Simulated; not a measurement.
# A series of runs on RhAu (Fd-3m, 4 atoms in the cell)

```xyz
4
Lattice="0.0000 3.1133 3.1133 3.1133 0.0000 3.1133 3.1133 3.1133 0.0000" Properties=species:S:1:pos:R:3 pbc="T T T"
Rh     4.6699     4.6699     4.6699
Rh     3.1133     3.1133     3.1133
Au     0.0000     0.0000     0.0000
Au     1.5566     1.5566     1.5566
```

Base run A: the program with PBE, self-consistent single point.

Its settings: basis.ecutwfc = 30.9 Ry; kpoints.mp_grid.grid = 7 7 7; hamiltonian.xc = pbe; hamiltonian.pseudopotentials = {kind: paw} (the program's default PAW files); scf.occupations.method = fermi_dirac; scf.occupations.width = 0.01 Ry.

The starting cell was generated: these elements placed on a structure prototype, without a prior relaxation; it need not be a known phase or ordering of this composition. Spin polarisation is off. In the base run, with a pressure of about 16 GPa the cell is away from its equilibrium volume at this level. The program's pressure includes its estimate of the finite-basis (Pulay) stress.

ΔF is the free energy per atom less that of run A. 

Every atom sits on a site where symmetry makes the force zero. The shifted meshes here lack the full cubic symmetry of the fcc lattice, so the forces in runs B to F are artefacts of the k-mesh and not a pull towards another structure.

```csv
run,"kpoints.mp_grid.grid, kpoints.mp_grid.shift",ΔF (meV/atom),pressure (GPa),largest force (eV/Å),k-points
A,"7 7 7, default",0.00,15.54,0.000,20
B,"4 4 4, 0.5 0.5 0.5",-2.2,15.50,0.044,10
C,"5 5 5, 0.5 0.5 0.5",-0.01,15.60,0.022,19
D,"6 6 6, 0.5 0.5 0.5",0.34,15.61,0.005,28
E,"7 7 7, 0.5 0.5 0.5",0.43,15.63,0.008,44
F,"7 7 7, 0 0 0.5",0.43,15.63,0.008,44
```

Run D against A: The free energy is nearly the same (within 1 meV/atom), the pressure hardly changes (15.54 to 15.61 GPa) and the largest force goes from 0.000 to 0.005 eV/Å.

Run B against A: The free energy drops by 2.2 meV/atom, the pressure moves little (15.54 to 15.50 GPa) and the largest force goes from 0.000 to 0.044 eV/Å.

Keys are those of the program.
